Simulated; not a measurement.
A structure of tetragonal PbTiO3 (0 0 1) on silicon (0 0 1) (film strained to the substrate, faces as cut) off equilibrium:

```
CELL_PARAMETERS angstrom
      3.86787     0.00000    -0.01831
      0.00000     3.86787     0.01897
     -0.47322     1.12346    31.69307
ATOMIC_POSITIONS crystal
  Si 0.96997 0.98873 0.07101
  Si 0.46141 0.00339 0.02673
  Si 0.49191 0.46407 0.15645
  Si 0.98364 0.47531 0.11331
  Si 0.00903 0.93943 0.24260
  Si 0.50134 0.95137 0.19947
  Si 0.52149 0.40629 0.32883
  Si 0.01570 0.42490 0.28570
  Si 0.03080 0.86078 0.41510
  Si 0.52528 0.88852 0.37193
  Si 0.53741 0.26205 0.49972
  Si 0.03098 0.33742 0.45878
  Pb 0.54427 0.74076 0.55861
  Ti 0.86401 0.10195 0.66039
  O  0.83689 0.12134 0.60525
  O  0.87266 0.59517 0.67648
  O  0.37064 0.09501 0.67669
  Pb 0.37904 0.58001 0.72638
  Ti 0.90334 0.04950 0.81013
  O  0.89165 0.06808 0.75470
  O  0.90700 0.54463 0.82464
  O  0.40680 0.04498 0.82467
  Pb 0.41646 0.52439 0.87506
  Ti 0.94508 0.98306 0.95193
  O  0.92628 0.02412 0.89605
  O  0.95152 0.51908 0.96054
  O  0.45089 0.01914 0.97481
```

Computed with PBE (plane waves to 420 eV, PAW). No spin–orbit coupling; the runs are not spin-polarised. Its k-point mesh 6×6×1, Fermi–Dirac width 0.05 eV.

What forces act on the atoms (eV/Å, in the order given), and what is the pressure?


| atom | Fx | Fy | Fz |
|---|---|---|---|
| Si1 | -0.013 | 0.019 | -1.397 |
| Si2 | 0.012 | 0.062 | 1.247 |
| Si3 | -0.022 | 0.036 | 0.068 |
| Si4 | 0.010 | 0.007 | 0.074 |
| Si5 | -0.027 | -0.023 | -0.012 |
| Si6 | 0.000 | -0.049 | 0.027 |
| Si7 | 0.032 | -0.106 | -0.032 |
| Si8 | -0.047 | -0.039 | 0.007 |
| Si9 | 0.090 | -0.351 | -0.071 |
| Si10 | -0.037 | 0.052 | 0.008 |
| Si11 | 0.464 | -0.327 | -1.102 |
| Si12 | -0.045 | 0.473 | -0.181 |
| Pb13 | -0.569 | 0.463 | 1.794 |
| Ti14 | -0.032 | -0.025 | 0.392 |
| O15 | 0.189 | -0.151 | -0.702 |
| O16 | -0.022 | 0.040 | -0.033 |
| O17 | 0.023 | -0.017 | 0.027 |
| Pb18 | -0.020 | -0.003 | -0.050 |
| Ti19 | -0.021 | -0.006 | -0.803 |
| O20 | 0.016 | -0.005 | 0.365 |
| O21 | 0.035 | -0.010 | 0.278 |
| O22 | 0.012 | -0.007 | 0.338 |
| Pb23 | -0.006 | 0.019 | -0.791 |
| Ti24 | -0.063 | 0.106 | -1.400 |
| O25 | 0.026 | -0.086 | 1.250 |
| O26 | -0.023 | -0.038 | 0.320 |
| O27 | 0.038 | -0.034 | 0.377 |

Pressure: -0.42 GPa.
